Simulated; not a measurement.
Consider CdTe in the zinc blende structure (space group F-43m, No. 216).

```
CELL_PARAMETERS angstrom
      0.00000     3.30902     3.30902
      3.30902     0.00000     3.30902
      3.30902     3.30902     0.00000
ATOMIC_POSITIONS crystal
  Te 0.75000 0.75000 0.75000
  Cd 0.00000 0.00000 0.00000
```

Calculations: Kohn–Sham DFT with the PBE functional, run with PAW and 420 eV plane waves, without spin-orbit coupling.

Carriers are added at fixed cell with a uniform background; the Fermi–Dirac width is that of 300 K.

One change was made to it. Results:

| quantity | base | after |
|---|---|---|
| valley order (the lowest conduction-band minima on the path, energy above the VBM, named in the base's zone) | Γ 0.59 eV; L along ⟨111⟩ 1.76 eV | Γ 0.65 eV; L along ⟨111⟩ 1.83 eV |
| Fermi level relative to the doped band's edge (positive inside the band; to 0.05 eV) | – | +0.30 eV |

Q: Which change produced these results?
A. electrons 2.0×10^21 cm⁻³
B. electrons 7.0×10^20 cm⁻³
C. holes 5.0×10^20 cm⁻³
D. electrons 1.0×10^21 cm⁻³
E. holes 2.0×10^21 cm⁻³

A: E, holes 2.0×10^21 cm⁻³. For comparison, the Fermi level from band edge in the other runs: electrons 7.0×10^20 cm⁻³ gives +1.25 eV; electrons 1.0×10^21 cm⁻³ gives +1.30 eV; holes 5.0×10^20 cm⁻³ gives +0.10 eV; electrons 2.0×10^21 cm⁻³ gives +1.45 eV.

Carriers are added with a uniform compensating background; total energy and stress of such cells depend on the potential's zero and are not compared; many-body gap narrowing is missing at this level. Spin-orbit coupling, missing from the scalar runs, can matter with Te. Band values are those at the edges of the band gap. Relaxations started from symmetric cells, and stability against distortions was not tested.
